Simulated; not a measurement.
The starting structures come from a database of crystals and need not be the phases stable at ambient conditions.

# Evanescent states of Cs2H4Pd (P4_2/mnm, not sure to be the ambient phase, 14 atoms a cell, 25.2 Å³ an atom) along the normal of (110)

The numbers are results of PBEsol (plane waves, PAW), not measurements.

No gap correction and no spin-orbit coupling.

Energies count from the valence-band top; κ is the least over a 4×4 mesh across the current.

| E (eV) | κ (1/Å) | where |
|---|---|---|
| 0.07 | 0.301 | off Γ |
| 0.23 | 0.348 | off Γ |
| 0.38 | 0.381 | off Γ |
| 0.53 | 0.408 | off Γ |
| 0.68 | 0.431 | off Γ |
| 0.82 | (withheld) | off Γ |
| 0.97 | (withheld) | off Γ |
| 1.12 | (withheld) | Γ |
| 1.27 | (withheld) | off Γ |
| 1.43 | (withheld) | off Γ |
| 1.57 | (withheld) | off Γ |
| 1.73 | (withheld) | off Γ |
| 1.88 | (withheld) | off Γ |
| 2.02 | (withheld) | off Γ |
| 2.17 | (withheld) | off Γ |
| 2.33 | 0.348 | off Γ |
| 2.48 | 0.325 | off Γ |
| 2.62 | 0.298 | off Γ |
| 2.77 | 0.258 | off Γ |
| 2.92 | 0.136 | Γ |

### Question
What belongs in the gaps?

### Answer

- 0.82, κ (1/Å): 0.450
- 0.97, κ (1/Å): 0.467
- 1.12, κ (1/Å): 0.478
- 1.27, κ (1/Å): 0.466
- 1.43, κ (1/Å): 0.452
- 1.57, κ (1/Å): 0.438
- 1.73, κ (1/Å): 0.423
- 1.88, κ (1/Å): 0.406
- 2.02, κ (1/Å): 0.388
- 2.17, κ (1/Å): 0.369
